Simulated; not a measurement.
The starting structures come from a database of crystals and need not be the phases stable at ambient conditions.

 Where the default PAW files enter, the runs use the earlier of the program's two default sets.

Given:

```
CELL_PARAMETERS angstrom
      5.26944     0.00000     0.00000
      2.63472     4.87763     0.00000
      2.63472     1.42318     4.33587
ATOMIC_POSITIONS crystal
  Li 0.25000 0.25000 0.25000
  Li 0.75000 0.75000 0.75000
  Nb 0.50000 0.50000 0.50000
  Nb 0.00000 0.00000 0.00000
  O  0.75000 0.75000 0.12964
  O  0.25000 0.25000 0.87037
  O  0.37037 0.75000 0.75000
  O  0.62963 0.25000 0.25000
  O  0.12964 0.75000 0.37036
  O  0.87037 0.25000 0.62963
```

Space group of this cell: R-3c, the paraelectric high-temperature structure of LiNbO3, held by symmetry here; at room temperature the ferroelectric R3c phase is the stable one. The cell is taken as given; by r2SCAN its mean pressure is -9.4 GPa.

Calculation: r2SCAN (plane waves, PAW).

The current runs along the normal of the first two printed vectors; no spin-orbit coupling. Scaled by the factor s: all lengths (ions clamped). The meshes follow the cell: 8×8×8 and 8×6 across at s = 0.98, 8×8×8 and 8×6 across at s = 1.00, 8×8×8 and 6×6 across at s = 1.02.

```csv
s,mean pressure (GPa),slowest mid-gap decay constant κ (1/Å)
0.98,3.4,?
1.00,-9.4,0.313
1.02,-18.9,0.304
```

### Question
Take the slope of the slowest mid-gap decay constant κ against ln s from the two given rows, extrapolate to s = 0.98, and say what the run there gives.

### Answer
Slope = (0.304 − 0.313) / ln 1.02 = -0.454 1/Å. The line gives 0.313 + (-0.454) × ln 0.98 = 0.322 1/Å. The run gives 0.321 1/Å, which agrees with the line within the rounding of the given values.
